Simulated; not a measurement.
Consider MgSe in the rock salt structure (space group Fm-3m, No. 225; a = 5.4722 Å).

The other end (x = 1) is CaSe in the rock salt structure (space group Fm-3m, No. 225): 26.12 Å³/atom, gap 2.52 eV.

Computed with an electronic-structure code, r2SCAN, PAW, cutoff 500 eV, no SOC.

Ca replaces a fraction x of Mg; each row is one arrangement (x, atoms in the cell, starting space group or random), fully relaxed.

One change was made to it. Results:

```csv
quantity,base,after
mixing energy,–,+27 meV/atom
band gap,2.48 eV,2.67 eV
"gap character (in this cell's own zone, which can be folded)",–,direct at Γ
"valence-band top at Γ (three highest levels, from the VBM)","0.00, 0.00, 0.00 eV","0.00, -0.01, -0.03 eV"
```

Task: Which of these changes matches the shifts?
(A) x(Ca) = 0.5, 8 atoms, Pmmn
(B) x(Ca) = 0.667, 6 atoms, I4/mmm
(C) x(Ca) = 0.5, 8 atoms, I4_1/amd
(D) x(Ca) = 0.5, 8 atoms, P4/nmm
(E) x(Ca) = 0.75, 8 atoms, Cmmm

Result: E, x(Ca) = 0.75, 8 atoms, Cmmm. For comparison, the band gap in the other runs: x(Ca) = 0.5, 8 atoms, I4_1/amd gives 2.99 eV; x(Ca) = 0.5, 8 atoms, P4/nmm gives 2.50 eV; x(Ca) = 0.667, 6 atoms, I4/mmm gives 2.62 eV; x(Ca) = 0.5, 8 atoms, Pmmn gives 2.88 eV.

These are small ordered cells, not random alloys; other orderings at the same x differ. No phonon test of stability was made. Labels are those of the standard path for the cell's own space group.
